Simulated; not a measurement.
# The (221) surface of rock-salt MgO in its 1x1 cell (cut with top plane Mg + O, bottom plane Mg + O), outermost plane spacing 0.71 Å in the ideal cut (in the relaxation 8 Mg–O bonds broke)

Method: PBE (plane waves to 420 eV, PAW).

Slab: 34 atoms, Mg17O17, 11.3 Å thick at the start; k 8x3x1, smearing 0.025 eV, dipole-corrected; all atoms relaxed; held to the start's symmetry, so lower structures may exist; no spin, no spin-orbit, no U.

```
Item                                                                                         Result
-------------------------------------------------------------------  ------------------------------
surface energy (mean of both faces)                                                      172 meV/Å²
surface energy before relaxation                                                          4.29 J/m²
ionisation potential (bulk valence edge below the top vacuum level)                         4.94 eV
electron affinity (the ionisation potential less the bulk band gap)                         0.48 eV
gap of the slab on its k-mesh                                                               1.53 eV
highest filled level below the top vacuum level                                             4.36 eV
energy released by relaxation                                                               5.18 eV
cost                                                                 around 21 core-minutes (rough)
```
